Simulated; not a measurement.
# Effect of x(Pb) = 0.25, 6 atoms, P3m1 on MoTe2

Start from MoTe₂ in the 2H-MoS2 type structure (space group P6_3/mmc, No. 194; a = 3.542 Å, c = 14.182 Å; layered, stacked along the Cartesian z axis).

The other end (x = 1) is MoPb₂ (space group P6_3/mmc, No. 194; a hypothetical phase, not in the database extracts checked; layered, stacked along the Cartesian z axis): 24.60 Å³/atom, gap zero; this end may not be an ambient phase.

Perturbation: a fraction x = 0.25 of the Te sites is given to Pb, ordered in a cell of 6 atoms (starting symmetry P3m1) and fully relaxed.

The values are results of r2SCAN+rVV10 (PAW; 500 eV plane waves; no SOC), not measurements. Γ-centred 15×15×4 mesh, Fermi–Dirac width 0.05 eV, for the changed cell.

- Volume per atom: 25.16 Å³ (base 25.68 Å³)
- Density: 8.60 g/cm³ (base 7.57 g/cm³)
- Shortest interatomic distance: 2.674 Å (base 2.721 Å)
- Band gap: zero (base 0.87 eV)
- Mixing energy: +0.05 eV/atom (to 0.01 eV only: unlike meshes or grids) (against an end that may be hypothetical)
- Deviation of the volume from the linear (Vegard-type) interpolation: -1.0 %

Final structure:

```
CELL_PARAMETERS angstrom
      3.45654     0.00000     0.00000
     -1.72827     2.99345     0.00000
      0.00000     0.00000    14.59246
ATOMIC_POSITIONS crystal
  Mo 0.66667 0.33333 0.25947
  Mo 0.33333 0.66667 0.75225
  Te 0.66667 0.33333 0.87754
  Te 0.33333 0.66667 0.38142
  Pb 0.33333 0.66667 0.10232
  Te 0.66667 0.33333 0.62701
```

Each cell is one ordered arrangement of few atoms, which overstates ordering effects compared with a random alloy. Spin-orbit coupling, missing from the scalar runs, can matter with Pb and Te. Stability against distortions was not tested. The final runs are not spin-polarised. MoPb2 changed shape or symmetry markedly on relaxing and may have left the parent's structure type. MoPb2 has a high density of states at the Fermi level and may be magnetic at this level. The zero or small gap of Mo2PbTe3 can change with the level of theory.
